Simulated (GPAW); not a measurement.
A working GPAW input for the (001) slab of Sc (cut from a parent of space group no. 194; 2 atoms in the cell) (DFT PBE, plane waves, GPAW PAW datasets PBE (gpaw-data 1.0.1)):

```python
from ase import Atoms
from ase.units import GPa
from gpaw import GPAW, PW, FermiDirac

atoms = Atoms(['Sc', 'Sc'],
              cell=[[3.230003, 0.000000, 0.000000],
                    [-1.615002, 2.797265, 0.000000],
                    [0.000000, 0.000000, 18.666300]],
              positions=[[-0.000002, 1.864844, 8.000003],
                         [1.615003, 0.932421, 10.666297]],
              pbc=True)

calc = GPAW(mode=PW(800),
            xc='PBE',
            kpts=(13, 13, 1),
            occupations=FermiDirac(0.1),
            nbands=-8,
            convergence={'forces': 0.001},
            symmetry={'symmorphic': False, 'tolerance': 0.0005},
            maxiter=100)

atoms.calc = calc

energy = atoms.get_potential_energy()
print('Energy (eV):', round(energy, 6))
forces = atoms.get_forces()
print('Forces (eV/Ang):')
print(forces.round(5))
stress = atoms.get_stress()
print('Stress (GPa, Voigt):', (stress / GPa).round(4))
```

The run converged in 32 iterations: free energy E − TS (from the program's reference atoms) -7.9560 eV; Fermi level (on the code's own zero) -0.78 eV; pressure averaged over the cell with its vacuum -0.42 GPa; largest force (vector length) 0.405 eV/Å. Each of these slips is then made, one at a time:

(1)
```diff
-            xc='PBE',
+            xc='revPBE96',
```

(2)
```diff
-            xc='PBE',
+            xc='HCTH407',
```

How does each altered input end?


(1) A functional name that the program does not know. The program stopped before any SCF iteration, with the message: NameError: Unknown functional: revPBE96..

(2) A functional for which no datasets are installed. The program stopped before any SCF iteration, with the message: FileNotFoundError: Could not find required PAW dataset file "Sc.HCTH407"..

The starting cell comes from a database of computed structures (which also holds hypothetical and non-ambient phases and stackings), without a prior relaxation at this level. The slab is cut from that crystal, and its faces are unrelaxed. Its lattice was rescaled in the plane by a random factor within 2.5 % of one.

Left out of this page: 4 runs of the series outside the window shown, repeating another row's setting, or not comparable.
